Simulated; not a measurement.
A junction of SrTiO3 and PbTiO3 (cubic perovskite type) with the (001) plane, the lattice of SrTiO3, an extra in-plane strain of -2 %, plain interfaces has a valence offset of +0.76 eV and a conduction offset of +0.05 eV (PbTiO3 less SrTiO3; cell of 4/4 layers).

Plane-wave PAW runs of the program at 420 eV without spin–orbit coupling: superlattices relaxed at PBE give the line-up of the potential, and HSE06 the edges of the strained bulks, on coarser meshes and at the points of PBE's edges. Conduction edges are the lowest valleys, and lattices are PBE's, which mostly lie over measured ones. Materials are held in the type named, stable or not, and perovskites are kept untilted and non-polar by symmetry, so that strain makes them tetragonal but PbTiO3 has no ferroelectric polarisation.

The pair is picked from cases where an offset moves by 0.05 eV or more; larger jumps than 0.2 eV per 1 % of strain, or 0.6 eV, are left out as doubtful line-ups.

Question: How do they change on going to an extra in-plane strain of +3 %, all else kept?

Answer: The valence offset moves by -0.20 eV to +0.56 eV, and the conduction offset stays within 0.05 eV, at +0.07 eV.
